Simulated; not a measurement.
Ti, response to strain

The reference is Ti in the hcp (Mg type) structure (space group P6_3/mmc, No. 194; a = 2.940 Å, c = 4.654 Å; relaxed with 0.1 eV smearing).

Strains are applied to the cell and any free atomic positions relax.

Computed with PBE (PAW; 420 eV plane waves; no spin-orbit coupling).

Candidates:
(a) isotropic strain +0.50 %
(b) isotropic strain −1.00 %
(c) isotropic strain −3.00 %

Notes on the quantities. energy relative to the base: free energy F.

Q: Order them by energy relative to the base, lowest first.

A: (a) isotropic strain +0.50 % (+1.3 meV/atom), (b) isotropic strain −1.00 % (+5.6 meV/atom), (c) isotropic strain −3.00 % (+53 meV/atom)

Stability against distortions was not tested. All final runs are without spin polarisation.
